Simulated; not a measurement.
# Worked sum: formation energy of MgS (rock salt, Fm-3m) from the elements

We look at the formation energy of MgS (rock salt, Fm-3m) from the elements. Reaction: S (Fddd) + Mg (hcp) → MgS (rock salt). The sign is products less reactants. The value is per atom of the solid.

MgS (rock salt, Fm-3m), 6 atoms in the cell. Conventional cell: a = b = c = 5.1547 Å, α = β = γ = 90.00°.

Setting: static, neutral cells (PAW) whose structures rest at the PBE+D3(BJ) level. The program runs with its default PAW set. Larger cells are relaxed from a start prepared with the learned potential CHGNet, on a coarser mesh till forces fall under 0.03 eV/Å, which some starts already meet.

Total energies of the cells in eV, at zero smearing width. They compare only within one column; the weights balance every element.

| cell | atoms | weight | PBE+D3(BJ) |
|---|---|---|---|
| MgS (rock salt) | 6 | +32/3 | -8488.39413 |
| S (Fddd) | 32 | −1 | -28872.18943 |
| Mg (hcp) | 2 | −16 | -3848.18914 |

PBE+D3(BJ): 32/3 × (-8488.39413) − (-28872.18943) − 16 × (-3848.18914) = -99.655 eV; dividing by 64 atoms gives -1.56 eV/atom.

What follows from the PBE+D3(BJ) value: A formula unit of MgS has 2 atoms, so it forms with -1.5571 × 2 = -3.114 eV, or -300.5 kJ/mol at 96.485 kJ/mol per eV.
